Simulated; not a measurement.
This concerns the energy of the reaction as written. Reaction: 1/2 cell B → cell A. A negative value means that the right-hand side lies lower.

Cell A: a layer of SnS2 (CdI2 type, P-3m1), 3 atoms, hexagonal cell of 3.67 Å (11.7 Å²), symmetry P-3m1, 3.0 Å thick under 16 Å of vacuum, in-plane vectors held at the crystal's; planes from bottom to top: S | Sn | S; all atoms within 0.5 Å of the crystal's sites, so no reconstruction; spin state with PBE: run without spin, k-point mesh 9×9×1.
```yaml
crystal:
  lattice:
    - [3.66916, 0.00000, 0.00000]
    - [-1.83458, 3.17759, 0.00000]
    - [0.00000, 0.00000, 18.91454]
  atoms:
    - { symbol: S, position: [0.33333, 0.66667, 0.42167] }
    - { symbol: Sn, position: [0.00000, 0.00000, 0.50000] }
    - { symbol: S, position: [0.66667, 0.33333, 0.57833] }
```

Cell B: a slab of SnS2 (CdI2 type, P-3m1) cut along (0001), 6 atoms, hexagonal cell of 3.67 Å (11.7 Å²), symmetry P-3m1, 8.8 Å thick under 16 Å of vacuum, in-plane vectors held at the crystal's; planes from bottom to top: (S | Sn | S) × 2, in two layers with no bond between them; all atoms within 0.5 Å of the crystal's sites, so no reconstruction; spin state with PBE: run without spin, k-point mesh 9×9×1.
```xyz
6
Lattice="3.6692 0.0000 0.0000 -1.8346 3.1776 0.0000 0.0000 0.0000 24.7338" Properties=species:S:1:pos:R:3 pbc="T T T"
S      0.0000     2.1184     7.9830
Sn     0.0000     0.0000     9.4648
S      1.8346     1.0592    10.9442
S      0.0000     2.1184    13.7896
Sn     0.0000     0.0000    15.2689
S      1.8346     1.0592    16.7508
```

Plane-wave PAW calculations with the program, its default PAW set, cutoff 420 eV, 500 eV for r2SCAN. The structures are at rest with PBE+D3(BJ), within the held lattices; other levels are single points on them. HSE06 runs on coarser k-point meshes, mended by the PBE difference between the two meshes. Neutral cells; Fermi-Dirac smearing of at most 0.05 eV in the solids, energies taken to zero width. The lattices are those relaxed with PBE+D3(BJ), so at other levels the solids can be strained, which adds to the spread. A dispersion term (D3(BJ), or D4 for r2SCAN) was computed beside PBE, r2SCAN and HSE06 and is taken off wherever the name lacks it; PBEsol was run without one. Static lattices, no vibrational contributions. No structure search was made; lower ones may exist. The runs are scalar-relativistic, without spin-orbit coupling. No correction for cell size.

Levels: PBE, PBE+D3(BJ), PBEsol, r2SCAN, r2SCAN+D4, HSE06.

### Question
At which levels does the right-hand side lie lower?

### Answer
too close to call: PBE (-0.03), PBEsol (0.01), r2SCAN (0.01), HSE06 (-0.03); uphill: PBE+D3(BJ) (0.11), r2SCAN+D4 (0.07) (values in eV; within 0.05 eV of zero counts as too close to call). The levels span 0.14 eV, from PBE (-0.03) to PBE+D3(BJ) (0.11).
